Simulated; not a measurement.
## Ge2Sb2Te5 under a change: strain tensor (xx, yy, zz, yz, xz, xy) = (+1.48, +0.79, −0.25, +0.11, −0.51, −0.42) %

Take Ge₂Sb₂Te₅ in the Kooi stacking (Ge layers next to the central Te layer, Sb layers outside; space group P-3m1, No. 164; a = 4.2232 Å, c = 16.8708 Å) as the base. Axes: x lies along a and z along c of the hexagonal cell.

It is then changed as follows: the symmetric strain tensor [0.0148 -0.0042 -0.0051; -0.0042 0.0079 0.0011; -0.0051 0.0011 -0.0025], atoms relaxed at fixed cell.

All numbers come from PBEsol (PAW, no spin-orbit coupling). Settings: 9×9×2 k-points, 0.05 eV Fermi–Dirac smearing.

The volume per atom rises by 0.59 Å³, from 28.95 Å³ to 29.54 Å³ and the shortest interatomic distance increases by 0.010 Å to 2.958 Å. The energy increases by 3.1 meV/atom and the pressure (mean of the normal stresses, compression positive) goes from zero to -0.85 GPa. The band gap rises by 0.02 eV, from 0.14 eV to 0.16 eV and the gap becomes direct at Γ; in the base the conduction-band minimum lies slightly off Γ, so that the gap is marginally indirect (0.145 eV, against 0.149 eV at Γ). The valence-band top at Γ (three highest levels, from the VBM) changes from 0.00, -0.85, -1.13 eV to 0.00, -0.78, -1.10 eV and the valley order (the lowest conduction-band minima on the path, energy above the VBM, named in the base's zone) amounts to Γ 0.16 eV; L (0, 1/2, 1/2) 0.30 eV; L (1/2, 0, 1/2) 0.32 eV; L (1/2, 1/2, 1/2) 0.40 eV. The largest internal atomic displacement comes out as 0.071 Å and the stress (xx, yy, zz, yz, xz, xy; compression positive) is (-1.34, -0.84, -0.36, -0.13, 0.42, 0.41) GPa.

With Sb and Te present, leaving out spin-orbit coupling can change the band edges. Whether these cells are dynamically stable was not tested. A zero or small gap of Ge2Sb2Te5 can be the functional's error rather than a property of the material.
